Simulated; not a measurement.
Consider CdS in the wurtzite structure (space group P6_3mc, No. 186; a = 4.124 Å, c = 6.712 Å).

The change: Os takes the place of S on all its sites, then cell and atoms are relaxed.

Levels (PAW, earlier PAW set): PBEsol (420 eV, scalar-relativistic without spin-orbit coupling); r2SCAN (500 eV, without spin-orbit coupling).

The geometry is relaxed with PBEsol.

```
Property          Result
---------------  -------
PBEsol pressure  0.0 GPa
```

Task: How does going to r2SCAN change the pressure?

Result: The pressure goes from zero to 2.1 GPa.

Single points use the geometry relaxed with PBEsol. Their cutoffs differ, which shifts pressures a little. Stability against distortions was not tested. As relaxed here, CdOs is a hypothetical phase, not in the database extracts checked. The final runs are not spin-polarised. CdOs (to P6_3/mmc) changed shape or symmetry markedly on relaxing and may have left the parent's structure type. CdOs has a high density of states at the Fermi level and may be magnetic at this level.
